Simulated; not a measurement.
C (model structure, P1, No. 1, 8 atoms in the cell), treated with r²SCAN+rVV10 (PAW).

Input file:

Input:
```yaml
crystal:
  lattice:
    - [4.2407627268, 0.9411656307, -0.44461905]
    - [2.5413910568, 4.3066609162, -0.0198385256]
    - [-0.2200715407, 0.1785648153, 4.8098569932]
  atoms:
    - { symbol: C, position: [0.6955828301, 0.2665272505, 0.7105719577] }
    - { symbol: C, position: [0.4425805875, 0.0874229025, 0.3703214226] }
    - { symbol: C, position: [0.6279443848, 0.5762780047, 0.775517548] }
    - { symbol: C, position: [0.6182128049, 0.8380480885, 0.894821962] }
    - { symbol: C, position: [-0.0094212733, 0.4316475796, 0.344263017] }
    - { symbol: C, position: [0.6890795214, 0.8163999384, 0.2032851406] }
    - { symbol: C, position: [0.6163033035, 0.0364407839, 0.6860249552] }
    - { symbol: C, position: [0.7968038411, 0.4119994518, 0.5412509969] }
basis:
  ecutwfc: 560
  ecutrho_ratio: 4
  xc_grid: 3
kpoints:
  mp_grid: { grid: [14, 12, 12] }
  band_path:
    path:
      - [0.0, 0.0, 0.0]
      - [0.0, 0.0, -0.083333]
      - [0.0, 0.0, -0.166667]
      - [0.0, 0.0, -0.25]
      - [0.0, 0.0, -0.333333]
      - [0.0, 0.0, -0.416667]
      - [0.0, 0.0, -0.5]
      - [0.5, 0.5, 0.0]
      - [0.428571, 0.428571, 0.0]
      - [0.357143, 0.357143, 0.0]
      - [0.285714, 0.285714, 0.0]
      - [0.214286, 0.214286, 0.0]
      - [0.142857, 0.142857, 0.0]
      - [0.071429, 0.071429, 0.0]
      - [0.0, -0.0625, 0.0]
      - [0.0, -0.125, 0.0]
      - [0.0, -0.1875, 0.0]
      - [0.0, -0.25, 0.0]
      - [0.0, -0.3125, 0.0]
      - [0.0, -0.375, 0.0]
      - [0.0, -0.4375, 0.0]
      - [0.0, -0.5, 0.0]
      - [0.5, 0.0, -0.5]
      - [0.454545, 0.0, -0.454545]
      - [0.409091, 0.0, -0.409091]
      - [0.363636, 0.0, -0.363636]
      - [0.318182, 0.0, -0.318182]
      - [0.272727, 0.0, -0.272727]
      - [0.227273, 0.0, -0.227273]
      - [0.181818, 0.0, -0.181818]
      - [0.136364, 0.0, -0.136364]
      - [0.090909, 0.0, -0.090909]
      - [0.045455, 0.0, -0.045455]
      - [0.05, 0.0, 0.0]
      - [0.1, 0.0, 0.0]
      - [0.15, 0.0, 0.0]
      - [0.2, 0.0, 0.0]
      - [0.25, 0.0, 0.0]
      - [0.3, 0.0, 0.0]
      - [0.35, 0.0, 0.0]
      - [0.4, 0.0, 0.0]
      - [0.45, 0.0, 0.0]
      - [0.5, 0.0, 0.0]
      - [0.0, -0.5, -0.5]
      - [0.0, -0.45, -0.45]
      - [0.0, -0.4, -0.4]
      - [0.0, -0.35, -0.35]
      - [0.0, -0.3, -0.3]
      - [0.0, -0.25, -0.25]
      - [0.0, -0.2, -0.2]
      - [0.0, -0.15, -0.15]
      - [0.0, -0.1, -0.1]
      - [0.0, -0.05, -0.05]
      - [0.055556, 0.055556, -0.055556]
      - [0.111111, 0.111111, -0.111111]
      - [0.166667, 0.166667, -0.166667]
      - [0.222222, 0.222222, -0.222222]
      - [0.277778, 0.277778, -0.277778]
      - [0.333333, 0.333333, -0.333333]
      - [0.388889, 0.388889, -0.388889]
      - [0.444444, 0.444444, -0.444444]
      - [0.5, 0.5, -0.5]
    npoints: 1
hamiltonian:
  xc: r2scan
  dispersion: rvv10
  pseudopotentials: { kind: paw }
scf:
  occupations: { method: fermi_dirac, width: 0.05 }
  convergence: { dr2_threshold: 0.0000000008 }
output:
  forces: true
  stress: true
  eigenvalues: true
  write_bands: true
```

The run printed, among other lines:

```
Crystal: 8 atoms, lattice volume = 75.736 Å³
Basis set: ecut = 560 eV, 2293 PW (Γ), exchange–correlation on 108×120×120 points (27 copies of the dense FFT grid, shifted against one another)
Bands: 24, of which v1, the nominal top of the filled ones, is band 16 counted from 1 (15 counted from 0)
Symmetry: 1 space group operations
Space group: P1 (ITA 1), of the structure as read, at distance tolerance 4.2e-5 Å
k-points: 1012 of 2016 (time reversal used)
Functional: x = r2scan, c = r2scan + rvv10(b = 11.95, C = 0.0093); τ floored in thin density (d = 2e-4 eV/Å³)
SCF iter   1: F=—  HF=-2003.791550 eV  |F-HF|=—  |Δ(HF+E_count)|=         —  Δρ=1.93e-2  dr2=3.87e-1  dr2_τ=1.51e0
SCF iter   2: F=—  HF=-2003.834735 eV  |F-HF|=—  |Δ(HF+E_count)|=   4.32e-2  Δρ=1.04e-2  dr2=9.90e-2  dr2_τ=2.84e-3
  ...
SCF iter  10: F=—  HF=-2003.813110 eV  |F-HF|=—  |Δ(HF+E_count)|=   3.27e-9  Δρ=1.51e-6  dr2=2.73e-9  dr2_τ=2.54e-10
SCF iter  11: F=-2003.813110 eV  HF=-2003.813110 eV  |F-HF|=4.09e-12  |Δ(HF+E_count)|=  3.56e-10  Δρ=6.12e-7  dr2=4.35e-10  dr2_τ=3.55e-11
SCF 1 converged in 11 iterations: F = -2003.813110 eV  dr2 = 4.35e-10
SCF converged after 11 iterations
Free energy (F): -2003.813110 eV
Internal energy: -2003.808955 eV  (E = F + TS)
E sigma→0 (E₀):  -2003.811033 eV
Fermi energy:    6.346178 eV
--- Forces (eV/Å), atoms counted from 1 ---
  atom   1  C      0.00170968     0.00010303     0.00053216
  atom   2  C      0.00143234     0.00112778    -0.00027862
  atom   3  C     -0.00255831    -0.00002772    -0.00121278
  atom   4  C      0.00110102     0.00079174    -0.00050609
  atom   5  C     -0.00201651     0.00200756     0.00020004
  atom   6  C      0.00011987    -0.00142166     0.00006032
  atom   7  C     -0.00131260    -0.00122449     0.00130622
  atom   8  C      0.00151043    -0.00132175    -0.00021209
--- Stress (GPa, compression-positive) ---
        0.000110      -0.007792       0.000068
       -0.007792      -0.001074      -0.002308
        0.000069      -0.002307       0.003913
  P = ⅓ Tr σ = 0.0010 GPa (0.010 kbar)
```

The PAW data were made under PBE.

A model structure was made by putting elements into a prototype or built by hand; it is no filed structure and need not be a known phase.
